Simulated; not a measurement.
Structure of amorphous Ta18O49 on bcc Ta (110) (periodic cell): The frame is taken from a snapshot of dynamics held at 1170 K (mean kinetic temperature of the stretch 1282 K), run with the CHGNet potential and a short-range wall. O atoms were pushed apart under 1.9 Å during the dynamics, to hinder bonds among them. The film was packed at a set density and make-up, and crystal atoms are held in the hot stages. The stretch lasted under a few ps.

```xyz
115
Lattice="9.9571 0.0000 0.0000 0.0000 9.3876 0.0000 0.0000 0.0000 20.0032" Properties=species:S:1:pos:R:3 pbc="T T T"
Ta     1.9464     0.0460     0.3810
Ta     0.2749     2.3030     0.4011
Ta     1.6929     5.0527     0.0616
Ta     9.8580     7.2902     0.5067
Ta     4.8278     9.2362     0.4556
Ta     3.4408     2.4767     0.1507
Ta     4.8489     4.6143     0.0648
Ta     3.4837     6.9560     0.0874
Ta     8.1993     0.2527    19.7688
Ta     6.5787     2.1128     0.5665
Ta     8.3276     4.7447     0.4761
Ta     6.8607     7.4106     0.3963
Ta     0.0000     0.0000     2.6469
Ta     1.6595     2.3469     2.6469
Ta     0.0000     4.6938     2.6469
Ta     1.6595     7.0407     2.6469
Ta     3.3190     0.0000     2.6469
Ta     4.9785     2.3469     2.6469
Ta     3.3190     4.6938     2.6469
Ta     4.9785     7.0407     2.6469
Ta     6.6381     0.0000     2.6469
Ta     8.2976     2.3469     2.6469
Ta     6.6381     4.6938     2.6469
Ta     8.2976     7.0407     2.6469
Ta     1.6595     0.0000     4.9938
Ta     0.0000     2.3469     4.9938
Ta     1.6595     4.6938     4.9938
Ta     0.0000     7.0407     4.9938
Ta     4.9785     0.0000     4.9938
Ta     3.3190     2.3469     4.9938
Ta     4.9785     4.6938     4.9938
Ta     3.3190     7.0407     4.9938
Ta     8.2976     0.0000     4.9938
Ta     6.6381     2.3469     4.9938
Ta     8.2976     4.6938     4.9938
Ta     6.6381     7.0407     4.9938
Ta     9.9458     9.2469     7.1309
Ta     1.3774     2.2520     7.2084
Ta     9.7961     4.5690     7.3248
Ta     1.4107     6.9422     7.5132
Ta     3.3641     0.1618     7.3502
Ta     5.1245     2.1288     7.3062
Ta     2.9275     4.8731     7.5176
Ta     4.8783     7.2638     7.5729
Ta     6.7284     9.3093     7.3460
Ta     8.3023     2.1002     7.7116
Ta     6.4925     4.8746     7.4456
Ta     8.2132     6.8050     7.1919
Ta     1.2552     0.4993    16.6881
Ta     3.4870     2.8670    10.0359
Ta     2.9011     4.9623    12.9566
Ta     7.7060     8.6197    16.5837
Ta     0.5068     0.7998    10.3970
Ta     5.1749     1.5081    17.2978
Ta     2.0131     6.2415    16.7841
Ta     7.7744     5.1611     9.6762
Ta     5.8130     6.6647    17.2947
Ta     9.7105     3.5483    16.3501
Ta     6.9301     1.8559    11.0371
Ta     9.2089     3.5554    12.7097
Ta     6.2714     4.0993    17.7592
Ta     0.8238     7.0248    10.6436
Ta     6.0208     8.5457    13.6727
Ta     3.3705     8.1016    14.8191
Ta     6.7031     8.3356    10.5098
Ta     6.3927     5.2514    12.6801
O      2.9325     5.3628    18.2792
O      2.3400     6.3656    11.7591
O      9.9478     5.2348    19.2871
O      7.2707     7.5155    12.3989
O      3.9471     0.8364    19.0291
O      4.0746     1.5173     8.8738
O      0.4383     5.3171    16.3872
O      1.5694     8.9292    14.9530
O      1.2380     0.8803    18.6750
O      7.8767     7.2627     9.6355
O      9.8623     5.5145    10.1534
O      0.0302     1.5303     8.7352
O      5.2333     2.6171    10.7853
O      4.4981     0.3161    14.1301
O      6.0638     8.9501    17.4149
O      6.2033     5.1686    10.8753
O      3.7957     6.9464    16.5849
O      8.1416     3.5223    17.3542
O      2.5805     6.2570    14.4954
O      6.3788     0.4012    12.2836
O      2.2568     1.4183    10.9130
O      7.1822     3.1447     9.2853
O      9.7579     8.5387    11.3663
O      9.1354     3.4186    14.5994
O      5.3186     5.0986    16.3592
O      6.8321     1.4351    18.6885
O      1.6463     3.3397    19.3890
O      5.8750     2.7858    16.2567
O      0.8866     4.6239    12.6476
O      7.6361     0.3610    15.0066
O      8.2362     5.3885    13.1767
O      3.5718     0.6533    16.5105
O      1.3870     7.8081    17.2723
O      4.6623     7.2306    13.3326
O      2.8619     6.5106     8.7782
O      9.0727     2.0572    11.3601
O      1.8921     3.5111     8.8736
O      4.6003     3.7455     8.4793
O      9.3292     0.1729    17.3497
O      4.9784     7.4010    18.9875
O      7.3454     2.9955    12.5572
O      4.3636     3.3851    18.3592
O      3.2260     4.2646    11.1496
O      7.7769     6.7594    16.5127
O      5.1801     7.6999     9.6630
O      0.6413     8.3743     9.0959
O      8.0133     0.3698     9.8073
O      1.3597     2.3858    16.2287
O      4.9276     4.4820    13.3599
```

All values below come from PBE, scalar-relativistic without spin-orbit coupling (plane waves to 420 eV, PAW). Sampling: a 2×2×1 Γ-centred mesh; Fermi-Dirac width 0.1 eV; no spin polarisation.

### Question
What static pressure (without the ions' kinetic part) does the frame have on this sampling and cutoff?

### Answer
0.98 GPa

### Question
List the forces that the calculation returns.

### Answer

```json
[
 {"atom": "Ta1", "Fx": "-1.95", "Fy": "-0.73", "Fz": "-1.69"},
 {"atom": "Ta2", "Fx": "-0.87", "Fy": "-0.22", "Fz": "-0.32"},
 {"atom": "Ta3", "Fx": "0.61", "Fy": "0.50", "Fz": "3.09"},
 {"atom": "Ta4", "Fx": "0.59", "Fy": "-0.50", "Fz": "-1.46"},
 {"atom": "Ta5", "Fx": "1.68", "Fy": "-0.20", "Fz": "0.05"},
 {"atom": "Ta6", "Fx": "-2.30", "Fy": "-0.57", "Fz": "0.65"},
 {"atom": "Ta7", "Fx": "2.38", "Fy": "0.92", "Fz": "1.79"},
 {"atom": "Ta8", "Fx": "-1.85", "Fy": "1.36", "Fz": "2.83"},
 {"atom": "Ta9", "Fx": "1.94", "Fy": "-0.49", "Fz": "1.02"},
 {"atom": "Ta10", "Fx": "0.16", "Fy": "3.00", "Fz": "-0.14"},
 {"atom": "Ta11", "Fx": "0.08", "Fy": "-0.47", "Fz": "-1.38"},
 {"atom": "Ta12", "Fx": "-0.88", "Fy": "-2.69", "Fz": "-1.20"},
 {"atom": "Ta13", "Fx": "0.17", "Fy": "0.14", "Fz": "-0.62"},
 {"atom": "Ta14", "Fx": "0.65", "Fy": "-0.03", "Fz": "0.30"},
 {"atom": "Ta15", "Fx": "0.39", "Fy": "0.23", "Fz": "0.38"},
 {"atom": "Ta16", "Fx": "0.33", "Fy": "0.01", "Fz": "-0.31"},
 {"atom": "Ta17", "Fx": "0.38", "Fy": "-0.17", "Fz": "1.75"},
 {"atom": "Ta18", "Fx": "-0.82", "Fy": "0.12", "Fz": "0.63"},
 {"atom": "Ta19", "Fx": "0.32", "Fy": "0.13", "Fz": "-1.00"},
 {"atom": "Ta20", "Fx": "0.06", "Fy": "-0.10", "Fz": "-0.15"},
 {"atom": "Ta21", "Fx": "0.48", "Fy": "0.10", "Fz": "0.28"},
 {"atom": "Ta22", "Fx": "0.40", "Fy": "0.51", "Fz": "0.50"},
 {"atom": "Ta23", "Fx": "-0.29", "Fy": "-0.08", "Fz": "0.30"},
 {"atom": "Ta24", "Fx": "0.27", "Fy": "-0.14", "Fz": "0.79"},
 {"atom": "Ta25", "Fx": "0.29", "Fy": "-0.24", "Fz": "-0.24"},
 {"atom": "Ta26", "Fx": "-1.12", "Fy": "-0.41", "Fz": "-0.75"},
 {"atom": "Ta27", "Fx": "-0.43", "Fy": "-0.18", "Fz": "0.16"},
 {"atom": "Ta28", "Fx": "-0.33", "Fy": "-0.38", "Fz": "-0.45"},
 {"atom": "Ta29", "Fx": "-0.12", "Fy": "-0.04", "Fz": "0.29"},
 {"atom": "Ta30", "Fx": "0.13", "Fy": "0.26", "Fz": "0.22"},
 {"atom": "Ta31", "Fx": "-0.28", "Fy": "0.34", "Fz": "0.15"},
 {"atom": "Ta32", "Fx": "-0.45", "Fy": "-0.51", "Fz": "0.98"},
 {"atom": "Ta33", "Fx": "-0.67", "Fy": "-0.12", "Fz": "-0.52"},
 {"atom": "Ta34", "Fx": "0.50", "Fy": "-0.16", "Fz": "0.27"},
 {"atom": "Ta35", "Fx": "-0.59", "Fy": "-0.08", "Fz": "0.31"},
 {"atom": "Ta36", "Fx": "-0.55", "Fy": "0.07", "Fz": "-0.11"},
 {"atom": "Ta37", "Fx": "-0.40", "Fy": "-0.30", "Fz": "1.69"},
 {"atom": "Ta38", "Fx": "2.02", "Fy": "0.44", "Fz": "1.27"},
 {"atom": "Ta39", "Fx": "0.44", "Fy": "1.00", "Fz": "-0.23"},
 {"atom": "Ta40", "Fx": "-0.14", "Fy": "1.98", "Fz": "-2.11"},
 {"atom": "Ta41", "Fx": "-0.67", "Fy": "-0.45", "Fz": "-0.55"},
 {"atom": "Ta42", "Fx": "0.23", "Fy": "1.92", "Fz": "-0.78"},
 {"atom": "Ta43", "Fx": "2.42", "Fy": "-1.94", "Fz": "-0.08"},
 {"atom": "Ta44", "Fx": "-0.55", "Fy": "-1.06", "Fz": "1.01"},
 {"atom": "Ta45", "Fx": "0.67", "Fy": "-0.03", "Fz": "-0.69"},
 {"atom": "Ta46", "Fx": "-1.73", "Fy": "1.97", "Fz": "-0.92"},
 {"atom": "Ta47", "Fx": "-1.69", "Fy": "-2.63", "Fz": "-1.80"},
 {"atom": "Ta48", "Fx": "0.50", "Fy": "1.82", "Fz": "1.22"},
 {"atom": "Ta49", "Fx": "1.06", "Fy": "-0.49", "Fz": "1.88"},
 {"atom": "Ta50", "Fx": "-1.00", "Fy": "-0.31", "Fz": "-0.61"},
 {"atom": "Ta51", "Fx": "-1.45", "Fy": "2.01", "Fz": "-1.89"},
 {"atom": "Ta52", "Fx": "2.15", "Fy": "2.77", "Fz": "-2.12"},
 {"atom": "Ta53", "Fx": "-0.81", "Fy": "-2.00", "Fz": "1.85"},
 {"atom": "Ta54", "Fx": "-2.15", "Fy": "-2.92", "Fz": "1.71"},
 {"atom": "Ta55", "Fx": "3.10", "Fy": "-0.84", "Fz": "0.30"},
 {"atom": "Ta56", "Fx": "1.92", "Fy": "-0.16", "Fz": "0.61"},
 {"atom": "Ta57", "Fx": "-1.45", "Fy": "0.67", "Fz": "-0.76"},
 {"atom": "Ta58", "Fx": "0.37", "Fy": "0.67", "Fz": "-0.32"},
 {"atom": "Ta59", "Fx": "0.25", "Fy": "0.13", "Fz": "-1.83"},
 {"atom": "Ta60", "Fx": "0.50", "Fy": "2.98", "Fz": "-0.03"},
 {"atom": "Ta61", "Fx": "0.70", "Fy": "-0.83", "Fz": "-0.51"},
 {"atom": "Ta62", "Fx": "1.17", "Fy": "-0.02", "Fz": "0.15"},
 {"atom": "Ta63", "Fx": "1.40", "Fy": "1.26", "Fz": "1.11"},
 {"atom": "Ta64", "Fx": "0.98", "Fy": "0.81", "Fz": "0.78"},
 {"atom": "Ta65", "Fx": "-0.22", "Fy": "1.43", "Fz": "2.62"},
 {"atom": "Ta66", "Fx": "3.32", "Fy": "2.37", "Fz": "0.24"},
 {"atom": "O67", "Fx": "-1.68", "Fy": "1.40", "Fz": "0.69"},
 {"atom": "O68", "Fx": "-1.02", "Fy": "2.33", "Fz": "-0.27"},
 {"atom": "O69", "Fx": "-2.84", "Fy": "1.99", "Fz": "-0.70"},
 {"atom": "O70", "Fx": "-2.62", "Fy": "-0.93", "Fz": "-0.52"},
 {"atom": "O71", "Fx": "-0.04", "Fy": "0.85", "Fz": "-0.71"},
 {"atom": "O72", "Fx": "-0.63", "Fy": "-4.63", "Fz": "-1.79"},
 {"atom": "O73", "Fx": "-1.63", "Fy": "-2.33", "Fz": "-0.54"},
 {"atom": "O74", "Fx": "0.97", "Fy": "0.31", "Fz": "0.51"},
 {"atom": "O75", "Fx": "0.75", "Fy": "-0.23", "Fz": "-0.17"},
 {"atom": "O76", "Fx": "1.53", "Fy": "-2.82", "Fz": "-1.28"},
 {"atom": "O77", "Fx": "-1.26", "Fy": "-0.16", "Fz": "-0.23"},
 {"atom": "O78", "Fx": "0.15", "Fy": "0.55", "Fz": "-0.94"},
 {"atom": "O79", "Fx": "0.43", "Fy": "-1.01", "Fz": "1.34"},
 {"atom": "O80", "Fx": "0.03", "Fy": "-2.67", "Fz": "-0.17"},
 {"atom": "O81", "Fx": "-0.64", "Fy": "0.48", "Fz": "-1.15"},
 {"atom": "O82", "Fx": "-0.12", "Fy": "0.40", "Fz": "-0.93"},
 {"atom": "O83", "Fx": "1.33", "Fy": "2.54", "Fz": "-1.71"},
 {"atom": "O84", "Fx": "0.89", "Fy": "0.40", "Fz": "0.15"},
 {"atom": "O85", "Fx": "-0.44", "Fy": "-0.56", "Fz": "0.32"},
 {"atom": "O86", "Fx": "0.55", "Fy": "1.70", "Fz": "-2.15"},
 {"atom": "O87", "Fx": "-1.45", "Fy": "0.20", "Fz": "-0.61"},
 {"atom": "O88", "Fx": "1.39", "Fy": "-0.29", "Fz": "0.01"},
 {"atom": "O89", "Fx": "1.93", "Fy": "0.18", "Fz": "0.52"},
 {"atom": "O90", "Fx": "0.45", "Fy": "-0.85", "Fz": "1.04"},
 {"atom": "O91", "Fx": "0.86", "Fy": "0.12", "Fz": "0.54"},
 {"atom": "O92", "Fx": "-0.74", "Fy": "0.44", "Fz": "-1.12"},
 {"atom": "O93", "Fx": "0.45", "Fy": "-3.66", "Fz": "-2.10"},
 {"atom": "O94", "Fx": "0.07", "Fy": "-1.28", "Fz": "-1.46"},
 {"atom": "O95", "Fx": "0.69", "Fy": "-2.48", "Fz": "1.06"},
 {"atom": "O96", "Fx": "-1.04", "Fy": "-2.47", "Fz": "0.43"},
 {"atom": "O97", "Fx": "-0.02", "Fy": "-2.33", "Fz": "-0.23"},
 {"atom": "O98", "Fx": "-0.75", "Fy": "-0.20", "Fz": "0.05"},
 {"atom": "O99", "Fx": "-0.99", "Fy": "1.94", "Fz": "0.95"},
 {"atom": "O100", "Fx": "0.03", "Fy": "0.15", "Fz": "0.69"},
 {"atom": "O101", "Fx": "0.46", "Fy": "-0.27", "Fz": "0.73"},
 {"atom": "O102", "Fx": "2.74", "Fy": "-0.49", "Fz": "-0.40"},
 {"atom": "O103", "Fx": "0.50", "Fy": "0.10", "Fz": "-1.02"},
 {"atom": "O104", "Fx": "-0.30", "Fy": "2.07", "Fz": "0.20"},
 {"atom": "O105", "Fx": "-0.89", "Fy": "-0.15", "Fz": "-1.57"},
 {"atom": "O106", "Fx": "1.96", "Fy": "0.74", "Fz": "-0.81"},
 {"atom": "O107", "Fx": "-2.27", "Fy": "1.56", "Fz": "0.85"},
 {"atom": "O108", "Fx": "1.17", "Fy": "-1.77", "Fz": "-0.04"},
 {"atom": "O109", "Fx": "-0.01", "Fy": "1.18", "Fz": "2.94"},
 {"atom": "O110", "Fx": "-0.87", "Fy": "0.30", "Fz": "0.50"},
 {"atom": "O111", "Fx": "0.18", "Fy": "0.39", "Fz": "-0.59"},
 {"atom": "O112", "Fx": "1.35", "Fy": "-0.07", "Fz": "0.40"},
 {"atom": "O113", "Fx": "-2.18", "Fy": "0.92", "Fz": "0.36"},
 {"atom": "O114", "Fx": "-1.89", "Fy": "-0.01", "Fz": "0.15"},
 {"atom": "O115", "Fx": "-3.77", "Fy": "-1.04", "Fz": "1.12"}
]
```
(forces in eV/Å)
